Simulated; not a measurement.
## SnO, response to strain

Consider SnO in the litharge type structure (space group P4/nmm, No. 129; layered, stacked along the Cartesian z axis).

```xyz
4
Lattice="3.8371 0.0000 0.0000 0.0000 3.8371 0.0000 0.0000 0.0000 4.7586" Properties=species:S:1:pos:R:3 pbc="T T T"
Sn     1.9185     0.0000     1.1584
Sn     0.0000     1.9185     3.6002
O      0.0000     0.0000     0.0000
O      1.9185     1.9185     0.0000
```

Cartesian axes are those of the cell as printed.

Strains are applied to the cell and any free atomic positions relax; under biaxial strain the out-of-plane vector relaxes too.

Calculations: PBE-D3(BJ), without spin-orbit coupling.

Only one of these has no band gap. Which?
A. uniaxial strain ε_yy = −0.77 %
B. biaxial strain +1.64 %, plane normal [001], relaxed out of plane
C. uniaxial strain ε_zz = +4.02 %
D. isotropic strain +1.18 %

A, uniaxial strain ε_yy = −0.77 %. Computed: uniaxial strain ε_yy = −0.77 %: zero; biaxial strain +1.64 %, plane normal [001], relaxed out of plane: 0.25 eV; uniaxial strain ε_zz = +4.02 %: 0.20 eV; isotropic strain +1.18 %: 0.27 eV

Stability against distortions was not tested. The final runs are not spin-polarised. The zero or small gap of SnO can change with the level of theory.
